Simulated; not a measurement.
# AlRu: response to strain

The reference is AlRu in the CsCl type structure (space group Pm-3m, No. 221; a = 2.9832 Å; relaxed with 0.1 eV smearing). Axes: x, y, z lie along the cube axes.

Strains are applied to the cell, with the lengths along x and y held at the reference value, and any free atomic positions relax.

Calculations: DFT with r2SCAN, PAW potentials and a 500 eV plane-wave cutoff, without spin-orbit coupling.

Candidates:
(a) uniaxial strain ε_zz = +3.00 %
(b) uniaxial strain ε_zz = +0.50 %
(c) uniaxial strain ε_zz = +1.00 %
(d) uniaxial strain ε_zz = +1.50 %
(e) uniaxial strain ε_zz = +2.50 %

Notes on the quantities. energy relative to the base: free energy F.

Question: Roughly how far does each strain raise the energy relative to the base, in meV/atom? List them from lowest to highest.

Answer: (b) uniaxial strain ε_zz = +0.50 % (+0.4 meV/atom), (c) uniaxial strain ε_zz = +1.00 % (+1.4 meV/atom), (d) uniaxial strain ε_zz = +1.50 % (+3.1 meV/atom), (e) uniaxial strain ε_zz = +2.50 % (+8.5 meV/atom), (a) uniaxial strain ε_zz = +3.00 % (+12 meV/atom)

Stability against distortions was not tested. All final runs are without spin polarisation.
